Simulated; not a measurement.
The decay constant κ of evanescent states in the gap governs leakage through a thin film.

Data:

```yaml
crystal:
  lattice:
    - [4.57467, 0.00000, 0.00000]
    - [0.00000, 12.94050, 0.00000]
    - [0.00000, 0.00000, 4.57464]
  atoms:
    - { symbol: Te, position: [0.25005, 0.37502, 0.75000] }
    - { symbol: Te, position: [0.74995, 0.62498, 0.25000] }
    - { symbol: Te, position: [0.75005, 0.12498, 0.25000] }
    - { symbol: Te, position: [0.24995, 0.87502, 0.75000] }
    - { symbol: Pb, position: [0.25008, 0.12499, 0.75000] }
    - { symbol: Pb, position: [0.74992, 0.87501, 0.25000] }
    - { symbol: Pb, position: [0.75008, 0.37501, 0.25000] }
    - { symbol: Pb, position: [0.24992, 0.62499, 0.75000] }
```

Space group of this cell: Fm-3m, rock salt. The cell was relaxed by PBE-D3(BJ); by r2SCAN its mean pressure is 1.3 GPa.

Transport runs along the normal of the first two printed cell vectors, which is a face diagonal of the cubic rock-salt cell.

The gap is the functional's own, uncorrected, and κ follows it; spin-orbit coupling is left out. Mid-gap values are interpolated between the computed energies.

Problem. Predict the band gap and the smallest decay constant κ at mid-gap from r2SCAN.

Solution. Gap 1.03 eV on a 8×4×8 mesh; κ = 0.074 1/Å, at (0.500, 0.000) of the in-plane reciprocal vectors. At the zone centre, at the nearest computed energy, the slowest state has κ = 0.11 1/Å.
